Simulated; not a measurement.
**Ir, response to strain**

The parent structure is Ir in the fcc (Cu type) structure (space group Fm-3m, No. 225; a = 3.872 Å; relaxed with 0.1 eV smearing). Axes: x, y, z lie along the cube axes.

Strains are applied to the cell and any free atomic positions relax; under biaxial strain the out-of-plane vector relaxes too.

Calculations: PBE, no spin-orbit coupling.

Notes on the quantities. energy relative to the base: free energy F.

```csv
"biaxial strain, plane normal [111], relaxed out of plane (%)",energy relative to the base (meV/atom)
-2.5,48.4
-2.08,33.0
-1.67,?
-1.25,11.5
-0.83,5.0
-0.42,1.3
0,0.0
```

Task: Fit ΔE = Aε² + Bε³ (ε in %) to the rows shown and predict the withheld row.

Result: Least squares on the printed values gives A = 7.01 and B = -0.29 meV/atom (largest residual 0.0 meV/atom); this predicts 20.9 meV/atom, and the run gives 20.9 meV/atom, in agreement.

Whether these cells are dynamically stable was not tested. All final runs are without spin polarisation.
